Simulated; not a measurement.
# Worked sum: energy of the reaction between neutral defects in GaAs (zinc blende, F-43m)

We look at the energy of the reaction between neutral defects in GaAs (zinc blende, F-43m). Reaction: cell B + 2 As (R-3m) → cell A + GaAs (zinc blende). Negative: the products are lower in energy.

A: a supercell of 64 sites of GaAs (zinc blende, F-43m) with C on a Ga site (4 As at 2.13 Å); an odd number of electrons; spin state with PBE: no moments.

B: a supercell of 64 sites of GaAs (zinc blende, F-43m) with C on an As site (4 Ga at 2.05 Å); an odd number of electrons; spin state with PBE: no moments.

Method: PAW, neutral cells at 0 K with nuclei at rest, on structures from PBE+D3(BJ). The program runs with its default PAW set. Other levels take these structures. The lattices are those relaxed with PBE+D3(BJ), so at other levels the solids can be strained. Larger cells are relaxed from a start prepared with the learned potential CHGNet till forces fall under 0.03 eV/Å, which some starts already meet. The PAW files were made for PBE and serve at the other functionals too. Space groups of crystals are read within 0.01 Å. The state moves with the level: A has a net moment of 0.2 μB with r2SCAN+D4 and 0.0 μB with PBE.

Total energies of the cells in eV, at zero smearing width. They compare only within one column; the weights balance every element.

```tsv
cell	atoms	weight	r2SCAN+D4
A: GaAs:C_Ga	64	+1	-273449.32176
B: GaAs:C_As	64	−1	-272377.18567
GaAs (zinc blende)	64	+1/32	-276993.19688
As (R-3m)	2	−1	-9729.42209
```

r2SCAN+D4: (-273449.32176) − (-272377.18567) + 1/32 × (-276993.19688) − (-9729.42209) = 1.249 eV.

What follows from the r2SCAN+D4 value: Per mole of the reaction as written, 1.249 eV × 96.485 = 120.5 kJ.
